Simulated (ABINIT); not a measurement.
A self-consistent single point of La2GaCoO6 (R-3, 10 atoms in the cell) with ABINIT.

Method of the run: LDA (PW92), PAW (JTH v2.0 LDA PAW) (plane waves; ABINIT), without spin polarisation, so magnetic states of Co were not tried.

```xyz
10
Lattice="2.7762 1.6029 4.4693 -2.7762 1.6029 4.4693 0.0000 -3.2057 4.4693" Properties=species:S:1:pos:R:3 pbc="T T T"
La     0.0000     0.0000     3.3501
La     0.0000     0.0000    10.0577
Ga     0.0000     0.0000     6.7039
Co     0.0000     0.0000     0.0000
O     -0.3201     1.6052     7.8180
O      0.3201    -1.6052     5.5898
O     -1.2300    -1.0798     7.8180
O      1.2300     1.0798     5.5898
O      1.5502    -0.5253     7.8180
O     -1.5502     0.5253     5.5898
```

Reference input (self-consistent single point, DFT, LDA (PW92), plane waves, PAW (JTH v2.0 LDA PAW)): pseudos = [La.LDA_PW-JTH.xml, Ga.LDA_PW-JTH.xml, Co.LDA_PW-JTH.xml, O.LDA_PW-JTH.xml]; ecut = 30 Ha; pawecutdg = 60 Ha; pawxcdev = 0; occopt = 1; ngkpt = 3 3 3; nshiftk = 1; shiftk = 0 0 0; potentials = JTH v2.0 LDA PAW; nband = 46; kptopt = 1; nstep = 100. This run's input differs from it in these lines:

```diff
@@ -33,3 +33,3 @@
 nstep 100
-tolvrs 1.0e-11
+toldfe 3.7e-04
 diemac 12
```

Log, with long lists cut:

```
--- !BeginCycle
solver: {iscf: 17, nstep: 100, nline: 4, wfoptalg: 10, }
tolerances: {toldfe: 3.70E-04, }
...

     iter   Etot(hartree)      deltaE(h)  residm     nres2
 ETOT  1  -364.71729330259    -3.647E+02 1.568E+01 4.624E+03
 ETOT  2  -404.94597602695    -4.023E+01 6.613E+00 7.343E+03
 ETOT  3  -391.83766126057     1.311E+01 3.166E+00 2.489E+03
 ETOT  4  -389.81062222110     2.027E+00 6.321E-01 1.039E+03
 ETOT  5  -388.81571760560     9.949E-01 4.407E-01 6.302E+02
   [... 14 lines left out ...]
 ETOT 20  -387.55788535344     4.474E-04 1.831E-04 7.390E+00
 ETOT 21  -387.55199403900     5.891E-03 6.365E-04 4.428E-01
 ETOT 22  -387.55219342193    -1.994E-04 9.691E-05 1.392E-01
 ETOT 23  -387.55230235236    -1.089E-04 1.696E-05 6.025E-02
 At SCF step   23, etot is converged :
  for the second time, diff in etot=  1.089E-04 < toldfe=  3.700E-04

 Cartesian components of stress tensor (hartree/bohr^3)
  sigma(1 1)=  3.11467532E-04  sigma(3 2)=  0.00000000E+00
  sigma(2 2)=  3.11467531E-04  sigma(3 1)=  0.00000000E+00
  sigma(3 3)=  3.44030780E-04  sigma(2 1)=  0.00000000E+00

 ----iterations are completed or convergence reached----

 reduced coordinates (array xred) for   10 atoms
       0.249861998907      0.249861998907      0.249861998907
       0.750137996720      0.750137996720      0.750137996720
       0.499999997813      0.499999997813      0.499999997813
      -0.000000002187     -0.000000002187     -0.000000002187
       0.692339996975      0.807656996472      0.249279998903
       0.307659998652      0.192342999154      0.750719996723
   [... lines left out ...]
 Fermi (or HOMO) energy (hartree) =   0.21580   Average Vxc (hartree)=  -0.44352
   [... lines left out ...]
local_psp           : -3.18810370146807E+02
total_energy        : -3.87665381974127E+02
total_energy_eV     : -1.05489115181315E+04
...

-Cartesian components of stress tensor (GPa)         [Pressure= -9.4830E+00 GPa]
- sigma(1 1)=  9.16368961E+00  sigma(3 2)=  0.00000000E+00
- sigma(2 2)=  9.16368961E+00  sigma(3 1)=  0.00000000E+00
- sigma(3 3)=  1.01217333E+01  sigma(2 1)=  0.00000000E+00

 Calculation completed.
```

The run met its loose energy threshold in 23 iterations, but its density, and with it the forces and the pressure, is not yet converged. Against the reference run the free energy is nearly the same (within 1 meV/atom), the pressure goes from -16.28 to -9.48 GPa, the largest force goes from 0.678 to 0.277 eV/Å and the gap on the mesh hardly changes (0.631 to 0.628 eV).

The starting cell comes from a database of computed structures (which also holds hypothetical and non-ambient phases and stackings), without a prior relaxation at this level. The tightly converged reference run's pressure of -16.28 GPa shows that the cell is away from its equilibrium volume at this level; the -9.48 GPa of this run understates it.

Cost on one core of a shared machine: roughly 4 min.
